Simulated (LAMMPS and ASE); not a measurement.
Interatomic potentials scored against PBE on 5 thermal frames of Pd (fcc), 32 atoms, from DFT MD at 1370 K and 0 GPa (started from the crystal; by its diffusion the run was solid).

Reference: DFT, PBE, plane waves, the unnamed code's default PAW set, run with the unnamed code on a 2x2x2 k-mesh shifted by half a step, whose own sampling error enters the misses; rms force 0.93 eV/Å, static pressure -0.5 GPa, which carries the basis error of a finite cutoff. Potentials ran in LAMMPS and ASE. The MPtrj networks were trained on PBE and PBE+U, and their training set holds relaxations of crystals, many of these compositions among them. Potentials trained on another functional, or fitted to measurement, also carry the gap between that and the reference.

- MEAM library.meam-Pd: classical MD, LAMMPS pair style meam, file library.meam (library.meam-Pd)
- fitted Lennard-Jones: Lennard-Jones 12-6 pair potential, with sigma and epsilon fitted to these very forces
- CHGNet 0.3.0: CHGNet 0.3.0, trained on MPtrj (PBE and PBE+U)
- CHGNet r2SCAN: CHGNet transfer-learned on r2SCAN data
- SevenNet-l3i5: SevenNet-l3i5, trained on MPtrj
- SevenNet-0: SevenNet-0, trained on MPtrj
- EMT: effective-medium theory as shipped with ASE
- EAM-type universal-3 set of Foiles, Baskes and Daw: classical MD, LAMMPS pair style eam, the elements' _u3.eam files (universal-3 set of Foiles, Baskes and Daw)

```csv
potential,force RMSE (eV/Å),RMSE over rms force,force correlation,relative energy RMSE (meV/atom),static pressure miss (GPa)
MEAM library.meam-Pd,1.00,1.07,0.79,16,(withheld)
fitted Lennard-Jones,0.16,0.17,0.99,3.4,+7.8
CHGNet 0.3.0,0.18,0.19,(withheld),6.7,+1.1
CHGNet r2SCAN,0.58,0.62,0.95,16,-4.5
SevenNet-l3i5,0.13,0.14,(withheld),1.6,+0.7
SevenNet-0,0.21,0.22,0.99,5.2,+0.5
EMT,0.29,0.31,0.98,8.3,(withheld)
"EAM-type universal-3 set of Foiles, Baskes and Daw",0.36,0.38,0.99,6.7,-9.4
```

Problem. Fill in the missing entries.

Solution. 
- MEAM library.meam-Pd, static pressure miss (GPa): -8.5
- CHGNet 0.3.0, force correlation: 0.99
- SevenNet-l3i5, force correlation: 0.99
- EMT, static pressure miss (GPa): -4.7
